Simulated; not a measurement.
## TiAl: tensor shear ε_yz = −3.55 %

Base system: TiAl (space group P4/mmm, No. 123; a = 2.824 Å, c = 4.075 Å; relaxed with 0.1 eV smearing). Axes: x, y, z lie along a, b, c of the conventional cell.

Perturbation: a pure shear with ε_yz = ε_zy = -0.0355, atoms relaxed at fixed cell.

Computed with an electronic-structure code, PBE, PAW, cutoff 420 eV, no SOC, earlier PAW set. k-mesh 20×20×14 (Γ-centred); smearing 0.1 eV (Fermi–Dirac).

The shortest interatomic distance shrinks by 0.042 Å, from 2.824 Å to 2.782 Å and the energy increases by 28 meV/atom. The pressure (mean of the normal stresses, compression positive) goes from zero to 0.7 GPa and the band gap remains zero. The stress (xx, yy, zz, yz, xz, xy; compression positive) is (0.7, 0.5, 0.9, 7.8, 0.0, 0.0) GPa.

The cells carry an imposed strain or load. No phonon test of stability was made. All final runs are without spin polarisation.
